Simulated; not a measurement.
Start from PtS (space group P4_2/mmc, No. 131).

```yaml
crystal:
  lattice:
    - [3.47510, 0.00000, 0.00000]
    - [0.00000, 3.47510, 0.00000]
    - [0.00000, 0.00000, 6.06727]
  atoms:
    - { symbol: Pt, position: [0.00000, 0.50000, 0.00000] }
    - { symbol: Pt, position: [0.50000, 0.00000, 0.50000] }
    - { symbol: S, position: [0.00000, 0.00000, 0.25000] }
    - { symbol: S, position: [0.00000, 0.00000, 0.75000] }
```

Cartesian axes are those of the cell as printed.

All numbers come from PBEsol (plane waves to 420 eV, PAW, no spin-orbit coupling).

For the base:

| Quantity | Value |
|---|---|
| Band gap | 0.52 eV |

One thing is altered: uniaxial strain ε_xx = +1.20 %, all other strain components held at zero; the atoms relax in the strained cell.

What does the calculation give for the stress, band gap and energy relative to the base after the change?

The stress (xx, yy, zz, yz, xz, xy; compression positive) is (-2.47, -0.77, -1.59, 0.00, 0.00, 0.00) GPa; the band gap decreases by 0.07 eV to 0.45 eV; the energy increases by 1.7 meV/atom.

Spin-orbit coupling, missing from the scalar runs, can matter with Pt. Stability against distortions was not tested.

The program is an electronic-structure code.
